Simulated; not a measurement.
A periodic model of amorphous Ga24O39Sc2:

```
Ga24Sc2O39
1.0
    9.32508    -0.01259     0.13776
   -0.01259     9.30145     0.05503
    0.13776     0.05503     9.34848
Ga O Sc
24 39 2
Direct
  0.56346   0.89673   0.43560
  0.09294   0.46763   0.48154
  0.37119   0.48617   0.69268
  0.77374   0.72839   0.83752
  0.29519   0.00963   0.64903
  0.50682   0.60669   0.00639
  0.07541   0.19212   0.86971
  0.41703   0.87315   0.18903
  0.88387   0.95485   0.06547
  0.41411   0.24211   0.89428
  0.06798   0.63392   0.14899
  0.15483   0.06145   0.30056
  0.09658   0.68298   0.75598
  0.74623   0.32242   0.52774
  0.91321   0.28230   0.12754
  0.92381   0.79556   0.38760
  0.72797   0.37571   0.88095
  0.66955   0.62113   0.57627
  0.39316   0.57811   0.34727
  0.40114   0.25365   0.47880
  0.73548   0.51410   0.22433
  0.25538   0.34729   0.13893
  0.60631   0.18543   0.20681
  0.96629   0.11875   0.56293
  0.22064   0.30375   0.94048
  0.77462   0.12613   0.61905
  0.61427   0.20608   0.87440
  0.11404   0.12138   0.68844
  0.09820   0.23462   0.21225
  0.42531   0.23931   0.11855
  0.71152   0.57575   0.96077
  0.91473   0.29942   0.92097
  0.47517   0.56485   0.53748
  0.62103   0.75999   0.71948
  0.05883   0.64345   0.38532
  0.43993   0.47634   0.87810
  0.40549   0.78093   0.36700
  0.05056   0.01572   0.96520
  0.56287   0.98982   0.25242
  0.39103   0.28789   0.67298
  0.00852   0.97892   0.42304
  0.82027   0.10535   0.17944
  0.28309   0.09352   0.44844
  0.58826   0.25570   0.40265
  0.23385   0.94071   0.16613
  0.92981   0.79369   0.18368
  0.49779   0.99664   0.59075
  0.75321   0.50497   0.42204
  0.25784   0.54920   0.16751
  0.37383   0.04435   0.84182
  0.91413   0.69995   0.69867
  0.70751   0.34245   0.12301
  0.22681   0.83361   0.72451
  0.11010   0.70213   0.95688
  0.93229   0.48556   0.16694
  0.96094   0.31345   0.49546
  0.73124   0.78983   0.44800
  0.28117   0.40401   0.39986
  0.71422   0.44054   0.68823
  0.54635   0.57951   0.20393
  0.75940   0.91063   0.91992
  0.43158   0.79005   0.01113
  0.17328   0.52164   0.66219
  0.62719   0.01454   0.76456
  0.23446   0.88951   0.94293
```

Methods: PBE, scalar-relativistic without spin-orbit coupling; r2SCAN, scalar-relativistic without spin-orbit coupling; HSE06, scalar-relativistic without spin-orbit coupling. Neutral PBE cell, which sets geometry, pressure and energy: sampling: a 2×2×2 Γ-centred mesh; Fermi-Dirac width 0.02 eV; no spin polarisation. Exact exchange is cut at the faces of this 9 Å cell, which leaves hybrid gaps a finite-size error.

Preparation: random packing, a CHGNet melt and quench, and a DFT relaxation. O atoms were pushed apart during the dynamics, to hinder bonds among them. The hot cell started wider than the set density and was brought back towards it in steps. It is the lowest in DFT energy of 2 quenches. It is a model cell: composition and starting density were chosen by hand, and all elements were melted together. No dispersion term was used. The quench was far faster than any real one, so the model tends to hold more defects than a real film. A cell of this size samples the disorder only roughly. The volume was held where the preparation left it and the shape relaxed.

Task: Give the pressure and the spacing of the highest filled and lowest empty levels.

Result: 
The pressure on a 2×2×2 Γ-centred mesh comes out as -0.92 GPa, the largest force and stress component on that mesh (the relaxation ran on the zone centre alone) comes out as 0.07 eV/Å and 1.0 GPa and the level gap on a 2×2×2 Γ-centred mesh (PBE) is 1.88 eV. The level gap at the zone centre (PBE) is 1.90 eV. The level gap at the zone centre (r2SCAN) comes out as 2.43 eV, the level gap at the zone centre (HSE06) is 3.58 eV and the distance between the nearest levels spread over more than a fifth of the atoms or a third of the atoms of their main element (six at least) (PBE, zone centre) is 2.01 eV.

Task: At PBE and the zone centre, how localised are the states just below and above the Fermi level (participation number: the atoms over which a state spreads)?

Result: The highest filled state is spread over 2.5 atoms' worth, largest on O34, with weights by element (charge in smoothed Voronoi cells) O 0.95, Ga 0.04, Sc 0.01. The lowest empty state is spread over 58.2 atoms' worth, largest on Ga2, with weights by element (charge in smoothed Voronoi cells) O 0.53, Ga 0.46, Sc 0.01.

At PBE the levels at the filled edge of the gap are localised (band-tail or defect states).

Bonds are counted up to Ga-Ga 2.68 Å, Ga-O 2.36 Å, Ga-Sc 3.05 Å, O-O 1.58 Å, O-Sc 2.60 Å, Sc-Sc 3.41 Å. Two cations that share two anions don't count as bonded, nor two that share one unless they lie closer than Ga-Ga 2.61 Å, Ga-Sc 2.96 Å, Sc-Sc 3.32 Å.

Added carriers, by PBE, scalar-relativistic without spin-orbit coupling on the zone centre alone. Charged cells keep the cell fixed and stand in a uniform background, with no image correction, at a width of 0.01 eV; where the count is odd the moment is locked at 1 μB, unless the neutral cell bore moments. Each starts from the undistorted neutral geometry alone. PBE's self-interaction favours spread-out carriers, so it can miss traps that a hybrid finds.

Task: What happens at PBE when the cell takes an extra electron and the atoms relax?

Result: Relaxation lowers the charged cell by 0.02 eV. The largest moves are Ga21 0.03 Å, O49 0.02 Å, O26 0.02 Å, O63 0.02 Å. The level that holds the added charge spreads over 58.1 atoms' worth, most on Ga2 (weight 0.03): a carrier spread over the cell. No bond crosses its cut-off with a change of over 0.15 Å (metal-metal contacts aside). Made neutral again at that geometry, the cell lies +0.02 eV from the neutral start.

Task: What happens at PBE when the cell takes a hole and the atoms relax?

Result: Relaxation lowers the charged cell by 0.05 eV. The largest moves are Sc64 0.08 Å, Ga18 0.07 Å, O57 0.06 Å, O34 0.05 Å. The level that was emptied spreads over 5.1 atoms' worth, most on O34 (weight 0.42): a localised (trapped) carrier, which neighbours of that atom can share. No bond crosses its cut-off with a change of over 0.15 Å (metal-metal contacts aside). Made neutral again at that geometry, the cell lies +0.12 eV from the neutral start.
